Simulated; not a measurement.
# Si vacancy + S on the C site in 3C silicon carbide

Method: PBE, PAW (plane waves to 420 eV). A 2×2×2 supercell of 64 sites was used; the energies come from a 2×2×2 shifted sampling of its zone. Sites at the start: the Si site; C 1.90 Å away. Charged cells carry a point-charge image correction with potential alignment at far atoms; in neutral cells the point-charge term is zero, and the small value listed is no image correction. Dielectric constants: PBE linear response of the host. Host gap at this level: 1.37 eV. A cell of this size leaves errors of a few tenths of an eV. The semilocal functional narrows the gap, so deep levels can fall outside it. Spin–orbit coupling is left out. Each state is the lowest found from its start.

Formation energies E_f are given with the Fermi level at the valence-band maximum. Chemical conditions: C-rich (Δμ(C) = 0.00 eV, Δμ(Si) = -0.41 eV, Δμ(S) = -0.83 eV, bounded by SiS2 (Ibam); only phases computed here count, gases as isolated molecules at 0 K); Si-rich (Δμ(C) = -0.41 eV, Δμ(Si) = 0.00 eV, Δμ(S) = -1.03 eV, bounded by SiS2 (Ibam); only phases computed here count, gases as isolated molecules at 0 K). Reference phases: C: graphite, S: S8 molecule in a box, Si: silicon.

```
charge         moment (μB)  largest move off a lattice site (Å)  image correction with alignment (eV)  E_f, C-rich (eV)  E_f, Si-rich (eV)  above the lowest spin state (eV)
------  ------------------  -----------------------------------  ------------------------------------  ----------------  -----------------  --------------------------------
+1                     1.0                                 0.33                                  0.04              5.27               5.47                              0.00
0                      2.0                                 0.29                                  0.03              5.95               6.15                              0.00
0†      not spin-polarised                                 0.31                                  0.03              6.08               6.28                              0.13
−1†                    1.0                                 0.34                                  0.33                 –                  –                              0.00
−1†                    1.0                                 0.34                                  0.33                 –                  –                              0.00
```

† Not used for levels. The neutral level rests on the 2 μB state, which is lower. Charge −1 isn't settled in this cell: carriers not clearly localised.

Starting moments that weren't kept: charge −1 began with 3 μB and ended with 1.0.

Transition levels above the valence-band maximum: ε(+1/0) = 0.68 eV. With a charge missing or unsettled, these needn't be thermodynamic levels.

Flagged in the runs: a strain field that reaches the edge of the cell.

All states together cost very roughly 40 core-minutes.
